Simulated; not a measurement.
The reference is PtS2 in the CdI2 type structure (space group P-3m1, No. 164; a = 3.5836 Å, c = 4.6564 Å; layered, stacked along the Cartesian z axis).

One thing is altered: hydrostatic tension (pressure −1 GPa).

Levels (PAW): PBE-D3(BJ) (420 eV, no spin-orbit coupling); HSE06 (420 eV, no spin-orbit coupling).

The geometry is relaxed with PBE-D3(BJ).

```
Item                   Value
-------------------  -------
PBE-D3(BJ) band gap  0.25 eV
```

With HSE06 at the same geometry, the band gap increases by 0.46 eV (0.25 eV → 0.71 eV).

Single points use the geometry relaxed with PBE-D3(BJ). HSE06 was sampled on its mesh, a few special points and the semilocal edge points, so its gap is an upper bound. Spin-orbit coupling, missing from the scalar runs, can matter with Pt. Load acts through the strain it causes; cell and atoms are relaxed under it. No phonon test of stability was made. All final runs are without spin polarisation. The zero or small gap of PtS2 can change with the level of theory.
